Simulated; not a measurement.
The parent structure is GaSe in the beta-GaS type structure (space group P6_3/mmc, No. 194; a = 3.7530 Å, c = 16.1176 Å; layered, stacked along the Cartesian z axis).

The values are results of r2SCAN+rVV10/PAW, no spin-orbit coupling, earlier PAW set, not measurements.

Before the change:

* **Band gap**: 1.47 eV

The change: a free-standing slab of 4 layers (16 atoms, 4 a layer) is cut normal to the stacking axis, with 15 Å of vacuum and the in-plane cell relaxed.

Estimate the effect on the excess energy per area of both faces and band gap.

The excess energy per area of both faces (slab less bulk energy over the cell's area: twice a surface energy) is 0.25 J/m²; the band gap goes up by 0.26 eV, from 1.47 eV to 1.73 eV.

The excess energy carries the mismatch between the slab's and the bulk's meshes. Stability against distortions was not tested.
